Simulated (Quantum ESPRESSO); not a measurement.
Quantum ESPRESSO 7.5, DFT, PBE, plane waves, SSSP 1.1.2 efficiency PBE: W(110) slab of 3 layers, 1x1, atoms displaced, unrelaxed, 3 atoms. Basis and mesh were picked for this test and aren't claimed converged.

| Quantity | Result |
|---|---|
| cell | 3.17, 2.74, 16.48 Å; 90, 90, 54.7° |
| distance to the nearest atom | 2.54 to 2.74 Å |
| task | scf |
| k mesh | 8×9×1 |
| ecutwfc | 45 Ry |
| ecutrho | 360 Ry |
| occupations | smearing |
| smearing | mv |
| degauss | 0.02 Ry |
| conv_thr | 3e-09 Ry |
| tprnfor | true |
| tstress | false |
| k-point pools (-nk) | 8 |
| diagonalization | david (default) |
| k-points computed | 69 |
| bands | 25 |
| electrons | 42 |
| G-vectors of the density | 90787 |
| FFT grid | 40×32×192 |

Settings of this run: mixing_mode = TF, mixing_beta = 0.1, mixing_ndim = 8; 8 ranks.

```tsv
SCF iteration	band solver's avg # of iterations (first pass)	estimated scf accuracy (Ry)
1	2.0	0.53825421
2	1.0	0.47964897
3	1.1	0.10689566
4	1.0	0.10973740
5	2.0	0.02274911
6	3.9	0.02904163
7	2.8	0.04783900
8	1.0	0.04280090
9	2.1	0.01221297
10	2.9	0.01156556
11	1.0	0.01148227
12	1.0	0.00856437
13	3.4	0.01111670
14	1.5	0.00432946
…	…	…
29	3.8	0.00009605
30	3.1	0.00000644
31	2.6	0.00000259
32	2.2	0.00000403
33	3.0	0.00000346
34	2.3	0.00000194
35	1.0	0.00000121
36	2.9	0.00000234
…	…	…
50	3.2	0.00000005
51	1.3	0.00000003
52	2.2	0.00000002
53	1.4	0.00000001
54	1.6	8.7E-09
55	3.3	0.00000004
56	3.9	4.9E-09
57	1.2	2.3E-09
```

It converged after 57 SCF iterations.

Q: Which change of one setting makes this cycle converge in far fewer steps?

A: Several could match; the one computed here: mixing_mode = plain (20 SCF iterations) or mixing_beta = 1 (20 SCF iterations) or mixing_beta = 0.7 (22 SCF iterations) or mixing_mode = local-TF (22 SCF iterations), all else kept. The other changes of this size gave: mixing_beta = 0.4 (29); mixing_beta = 0.2 (40). With more settings changed, the fewest of all runs of this system: mixing_mode = plain (default), mixing_beta = 0.7 (default) (13). The first change moves the result by: energy equal as printed, forces (largest component) 1.2 meV/Å. Counts are of single runs.
